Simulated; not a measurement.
Partial pair distribution functions of a relaxed model of amorphous Al$_{45}$O$_{72}$H$_{9}$, broadened by 0.06 Å; density 3.05 g/cm³. These are PBE, scalar-relativistic without spin-orbit coupling (plane waves to 420 eV, PAW) values and carry that method's errors.

The cell was made by melting and quenching with the CHGNet potential and then relaxed with DFT. O atoms were pushed apart under 1.9 Å during the dynamics, to hinder bonds among them. The hot cell started wider than the set density and was brought back towards it in steps. It is the lowest in DFT energy of 2 quenches. It is a model cell: composition and starting density were chosen by hand, and all elements were melted together. No dispersion term was used. A short ab initio anneal came between quench and relaxation. Its density started from a set value of 3.16 and ended at 3.05 g/cm³. Cooling (nominally 370 K/ps over its main leg) ran many orders faster than in experiment, which tends to leave more defects and strain. A cell of this size samples the disorder only roughly. The volume was free in the relaxation, at fixed shape. Stress components on the final sampling reach 1.7 GPa.

```json
[
 {"r (Å)": "0.75", "g Al-O": "0.00", "g O-H": "0.01", "g Al-Al": "0.00", "g O-O": "0.00"},
 {"r (Å)": "0.85", "g Al-O": "0.00", "g O-H": "0.85", "g Al-Al": "0.00", "g O-O": "0.00"},
 {"r (Å)": "0.95", "g Al-O": "0.00", "g O-H": "7.84", "g Al-Al": "0.00", "g O-O": "0.00"},
 {"r (Å)": "1.05", "g Al-O": "0.00", "g O-H": "5.54", "g Al-Al": "0.00", "g O-O": "0.00"},
 {"r (Å)": "1.15", "g Al-O": "0.00", "g O-H": "0.36", "g Al-Al": "0.00", "g O-O": "0.00"},
 {"r (Å)": "1.25", "g Al-O": "0.00", "g O-H": "0.00", "g Al-Al": "0.00", "g O-O": "0.00"},
 {"r (Å)": "1.35", "g Al-O": "0.00", "g O-H": "0.01", "g Al-Al": "0.00", "g O-O": "0.00"},
 {"r (Å)": "1.45", "g Al-O": "0.00", "g O-H": "0.20", "g Al-Al": "0.00", "g O-O": "0.00"},
 {"r (Å)": "1.55", "g Al-O": "0.01", "g O-H": "0.42", "g Al-Al": "0.00", "g O-O": "0.00"},
 {"r (Å)": "1.65", "g Al-O": "0.72", "g O-H": "0.39", "g Al-Al": "0.00", "g O-O": "0.00"},
 {"r (Å)": "1.75", "g Al-O": "5.47", "g O-H": "1.66", "g Al-Al": "0.00", "g O-O": "0.00"},
 {"r (Å)": "1.85", "g Al-O": "7.73", "g O-H": "0.76", "g Al-Al": "0.00", "g O-O": "0.00"},
 {"r (Å)": "1.95", "g Al-O": "4.14", "g O-H": "0.26", "g Al-Al": "0.00", "g O-O": "0.00"},
 {"r (Å)": "2.05", "g Al-O": "1.16", "g O-H": "0.25", "g Al-Al": "0.00", "g O-O": "0.00"},
 {"r (Å)": "2.15", "g Al-O": "0.25", "g O-H": "0.22", "g Al-Al": "0.00", "g O-O": "0.00"},
 {"r (Å)": "2.25", "g Al-O": "0.08", "g O-H": "0.39", "g Al-Al": "0.00", "g O-O": "0.03"},
 {"r (Å)": "2.35", "g Al-O": "0.08", "g O-H": "0.25", "g Al-Al": "0.00", "g O-O": "0.29"},
 {"r (Å)": "2.45", "g Al-O": "0.08", "g O-H": "0.32", "g Al-Al": "0.04", "g O-O": "1.02"},
 {"r (Å)": "2.55", "g Al-O": "0.07", "g O-H": "0.57", "g Al-Al": "0.30", "g O-O": "1.99"},
 {"r (Å)": "2.65", "g Al-O": "0.06", "g O-H": "0.95", "g Al-Al": "0.72", "g O-O": "2.92"},
 {"r (Å)": "2.75", "g Al-O": "0.25", "g O-H": "1.38", "g Al-Al": "1.21", "g O-O": "3.04"},
 {"r (Å)": "2.85", "g Al-O": "0.35", "g O-H": "1.66", "g Al-Al": "1.23", "g O-O": "2.33"},
 {"r (Å)": "2.95", "g Al-O": "0.31", "g O-H": "1.59", "g Al-Al": "1.86", "g O-O": "1.81"},
 {"r (Å)": "3.05", "g Al-O": "0.45", "g O-H": "1.02", "g Al-Al": "2.61", "g O-O": "1.61"},
 {"r (Å)": "3.15", "g Al-O": "0.64", "g O-H": "1.20", "g Al-Al": "2.86", "g O-O": "1.30"},
 {"r (Å)": "3.25", "g Al-O": "0.76", "g O-H": "0.94", "g Al-Al": "2.84", "g O-O": "0.84"},
 {"r (Å)": "3.35", "g Al-O": "1.00", "g O-H": "1.32", "g Al-Al": "2.42", "g O-O": "0.66"},
 {"r (Å)": "3.45", "g Al-O": "0.98", "g O-H": "1.87", "g Al-Al": "1.77", "g O-O": "0.73"},
 {"r (Å)": "3.55", "g Al-O": "1.03", "g O-H": "1.27", "g Al-Al": "0.97", "g O-O": "0.88"},
 {"r (Å)": "3.65", "g Al-O": "1.46", "g O-H": "1.29", "g Al-Al": "0.59", "g O-O": "0.78"},
 {"r (Å)": "3.75", "g Al-O": "1.43", "g O-H": "0.95", "g Al-Al": "0.41", "g O-O": "0.68"},
 {"r (Å)": "3.85", "g Al-O": "1.21", "g O-H": "0.89", "g Al-Al": "0.41", "g O-O": "0.69"},
 {"r (Å)": "3.95", "g Al-O": "1.35", "g O-H": "0.71", "g Al-Al": "0.38", "g O-O": "0.52"},
 {"r (Å)": "4.05", "g Al-O": "1.34", "g O-H": "0.87", "g Al-Al": "0.31", "g O-O": "0.46"},
 {"r (Å)": "4.15", "g Al-O": "1.29", "g O-H": "1.15", "g Al-Al": "0.46", "g O-O": "0.49"},
 {"r (Å)": "4.25", "g Al-O": "1.40", "g O-H": "0.97", "g Al-Al": "0.62", "g O-O": "0.58"},
 {"r (Å)": "4.35", "g Al-O": "1.37", "g O-H": "0.96", "g Al-Al": "0.84", "g O-O": "0.72"},
 {"r (Å)": "4.45", "g Al-O": "1.31", "g O-H": "0.85", "g Al-Al": "0.83", "g O-O": "0.88"},
 {"r (Å)": "4.55", "g Al-O": "1.11", "g O-H": "0.72", "g Al-Al": "0.73", "g O-O": "0.85"},
 {"r (Å)": "4.65", "g Al-O": "0.99", "g O-H": "0.63", "g Al-Al": "0.66", "g O-O": "0.99"},
 {"r (Å)": "4.75", "g Al-O": "1.01", "g O-H": "0.94", "g Al-Al": "0.83", "g O-O": "1.19"},
 {"r (Å)": "4.85", "g Al-O": "0.91", "g O-H": "0.86", "g Al-Al": "0.90", "g O-O": "1.22"},
 {"r (Å)": "4.95", "g Al-O": "0.85", "g O-H": "1.00", "g Al-Al": "0.97", "g O-O": "1.34"},
 {"r (Å)": "5.05", "g Al-O": "0.74", "g O-H": "1.26", "g Al-Al": "1.06", "g O-O": "1.48"},
 {"r (Å)": "5.15", "g Al-O": "0.74", "g O-H": "0.91", "g Al-Al": "1.20", "g O-O": "1.47"},
 {"r (Å)": "5.25", "g Al-O": "0.75", "g O-H": "0.91", "g Al-Al": "1.19", "g O-O": "1.30"},
 {"r (Å)": "5.35", "g Al-O": "0.73", "g O-H": "0.97", "g Al-Al": "1.19", "g O-O": "1.34"},
 {"r (Å)": "5.45", "g Al-O": "0.70", "g O-H": "0.92", "g Al-Al": "1.34", "g O-O": "1.14"}
]
```

Within 2.24 Å each Al has 4.69 O neighbours on average.
